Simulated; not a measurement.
Base system: BaF$_{2}$ (space group P6_3/mmc, No. 194; a = 4.358 Å, c = 5.996 Å; a cell from a computed database, its experimental status unchecked). Axes: x lies along a and z along c of the hexagonal cell.

Modification: a pure shear with ε_xy = ε_yx = 0.0348; the atoms relax in the strained cell.

Levels (PAW): PBEsol (420 eV, no spin-orbit coupling); r2SCAN (500 eV, without spin-orbit coupling); HSE06 (420 eV, scalar-relativistic without spin-orbit coupling).

At the geometry relaxed with PBEsol, these levels gave the following band gaps, in shuffled order: (a) 6.96 eV, (b) 6.17 eV, (c) 8.31 eV.

Question: Match each gap to its level.

Answer: (a) r2SCAN; (b) PBEsol; (c) HSE06.

Single points use the geometry relaxed with PBEsol. HSE06 was sampled on its mesh, a few special points and the semilocal edge points, so its gap is an upper bound. No phonon test of stability was made. Under tensor shear ε_xy = +3.48 % the cell ends below the base's energy or with stress of the wrong sign: the atoms slid into a distortion or the cell is elastically unstable, so the base is not a stable minimum at this level.
